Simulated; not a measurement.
## NaNbO3 (P4/mbm, No. 127, 10 atoms in the cell; start mp-4419; a measured phase of this formula has another space group)

All values below come from PBEsol (PAW).

Run with plane-wave cutoff 520 eV, 6×6×8 k mesh (along the axes of the cell as run), Fermi–Dirac smearing 0.01 eV, no spin polarisation, scalar-relativistic PAW data made under PBE.

Cell (relaxed at this level):

```cif
data_Na2Nb2O6
_chemical_formula_sum 'Na2 Nb2 O6'
_space_group_name_H-M_alt 'P 1'
_space_group_IT_number 1
_cell_length_a 5.47729
_cell_length_b 5.47729
_cell_length_c 3.95516
_cell_angle_alpha 90.000
_cell_angle_beta 90.000
_cell_angle_gamma 90.000
loop_
_space_group_symop_operation_xyz
  'x, y, z'
loop_
_atom_site_label
_atom_site_type_symbol
_atom_site_fract_x
_atom_site_fract_y
_atom_site_fract_z
_atom_site_occupancy
Na1 Na 0.00000 0.50000 0.50000 1
Na2 Na 0.50000 0.00000 0.50000 1
Nb1 Nb 0.50000 0.50000 0.00000 1
Nb2 Nb 0.00000 0.00000 0.00000 1
O1 O 0.80203 0.69797 0.00000 1
O2 O 0.19797 0.30203 0.00000 1
O3 O 0.30203 0.80203 0.00000 1
O4 O 0.69797 0.19797 0.00000 1
O5 O 0.00000 0.00000 0.50000 1
O6 O 0.50000 0.50000 0.50000 1
```

- band gap = 1.67 eV (on the SCF k mesh)
- Γ–Γ gap = 2.24 eV

Note: the relaxation could not lower the start's symmetry, so the cell can be a saddle point above a distorted one.

Spin–orbit coupling is not included.

Computed values are for the static lattice.

The result took roughly 100 core-seconds.

A start named mp-… is a Materials Project structure, which need not be a measured phase.
